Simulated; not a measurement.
Start from SnO₂ (space group P4_2/nmc, No. 137; a hypothetical phase, not in the database extracts checked).

```
SnO2
1.0
    3.55777     0.00000     0.00000
    0.00000     3.55777     0.00000
    0.00000     0.00000     5.40266
Sn O
2 4
Direct
  0.00000   0.00000   0.00000
  0.50000   0.50000   0.50000
  0.00000   0.50000   0.18202
  0.00000   0.50000   0.68202
  0.50000   0.00000   0.31798
  0.50000   0.00000   0.81798
```

Cartesian axes are those of the cell as printed.

All numbers come from Kohn–Sham DFT with the PBEsol functional, run with PAW and 420 eV plane waves, no spin-orbit coupling.

For the base:

The smallest direct gap is 1.04 eV.

Modification: strain tensor (xx, yy, zz, yz, xz, xy) = (−2.38, +1.04, −0.69, −1.17, −0.39, −0.15) %; the atoms relax in the strained cell.

### Question
Estimate the effect on the smallest direct gap.

### Answer
The smallest direct gap goes up by 0.05 eV, from 1.04 eV to 1.09 eV.

### Question
How does this affect the largest internal atomic displacement?

### Answer
The largest internal atomic displacement amounts to 0.046 Å.

No phonon test of stability was made. No dispersion term is included in the PBEsol runs.
